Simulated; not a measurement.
Data:

```
CELL_PARAMETERS angstrom
      0.00000     2.27440     2.27440
      2.28645     0.00000     2.27440
      2.28645     2.27440     0.00000
ATOMIC_POSITIONS crystal
  N  0.75000 0.75000 0.75000
  Ga 0.00000 0.00000 0.00000
```

No spin polarisation.

Computed with PBE (plane waves to 420 eV, PAW, without spin-orbit coupling), earlier PAW set. Settings: 12×12×12 k-points, 0.05 eV Fermi–Dirac smearing.

Predict the electron mass and pressure.

Electron mass: 0.14 mₑ (at Γ)
Pressure (mean of the normal stresses, compression positive): -0.89 GPa

The levels and masses belong to the bands next to the band gap. The cells carry an imposed strain or load. Effective masses come from finite differences of ±0.01 Å⁻¹. No phonon test of stability was made. The cell was made from GaN in the zinc blende structure (space group F-43m, No. 216) by this change: uniaxial strain ε_xx = +0.53 %. This is not the structure that GaN has at room temperature and ambient pressure.

The program is a first-principles code.
